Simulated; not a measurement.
# (In,Cd)(P,S): Cd3InPS3

A 32-atom cell of (In,Cd)(P,S) started in the zinc blende structure, site fractions In 0.250, Cd 0.750, P 0.250, S 0.750, short-range order -0.06 among the nearest mixed sites of the first mixed sublattice (0 is random, a negative value favours unlike neighbours), space group P1 at the end.

The mixing enthalpy is taken against the end members in the zinc blende type (which need not be the stable form of CdS), relaxed in the same cell and mesh.

Level of theory: PBE (plane waves to 420 eV, PAW). No spin–orbit coupling; PBE gaps are too small against experiment. Its k-point mesh 3×3×3, Fermi–Dirac width 0.01 eV.

| Quantity | Value |
|---|---|
| volume per atom | 26.46 Å³ |
| Cd–S bonds (within 1.22 times the sum of covalent radii) | 2.629 Å on average, from 2.530 to 2.726 (35) |
| Cd–P bonds (within 1.22 times the sum of covalent radii) | 2.503 Å on average, from 2.474 to 2.568 (13) |
| In–S bonds (within 1.22 times the sum of covalent radii) | 2.558 Å on average, from 2.487 to 2.727 (13) |
| In–P bonds (within 1.22 times the sum of covalent radii) | 2.507 Å on average, from 2.499 to 2.524 (3) |
| mixing enthalpy per site of the first mixed sublattice | 130 meV |
| departure of the mean lattice parameter from Vegard's line | +0.5 % |
| PBE gap over the mesh and listed points off it | closed or nearly so |

```
CELL_PARAMETERS angstrom
     -5.97079     5.92450     5.98213
      5.97694    -5.92729     5.99107
      5.96441     5.92092    -5.98495
ATOMIC_POSITIONS crystal
  Cd 0.00181 0.25153 0.74951
  Cd 0.98624 0.49756 0.48144
  Cd 0.99512 0.73318 0.24184
  In 0.25680 0.00609 0.76125
  Cd 0.00160 0.99778 0.99954
  Cd 0.26390 0.26506 0.50941
  Cd 0.24468 0.49960 0.24588
  Cd 0.49609 0.74158 0.74944
  Cd 0.23833 0.74167 0.99074
  In 0.50441 0.00197 0.50807
  In 0.51019 0.26750 0.25539
  Cd 0.73620 0.50220 0.74679
  Cd 0.49315 0.49187 0.98999
  Cd 0.74971 0.73673 0.49637
  In 0.75484 0.99930 0.25047
  Cd 0.75446 0.26149 0.01378
  S  0.24722 0.50098 0.99682
  S  0.24669 0.75459 0.74849
  S  0.25472 0.99911 0.50372
  P  0.49936 0.24938 0.00156
  S  0.25312 0.24611 0.24692
  P  0.49811 0.50412 0.75501
  S  0.50548 0.75959 0.50213
  S  0.75108 0.00020 0.00558
  S  0.50269 0.00098 0.25481
  S  0.74750 0.24243 0.74728
  P  0.75262 0.49814 0.50723
  S  0.00069 0.75295 0.00120
  S  0.75019 0.75742 0.25143
  S  0.00166 0.99900 0.74630
  S  0.99577 0.24131 0.49320
  P  0.00557 0.49855 0.24842
```
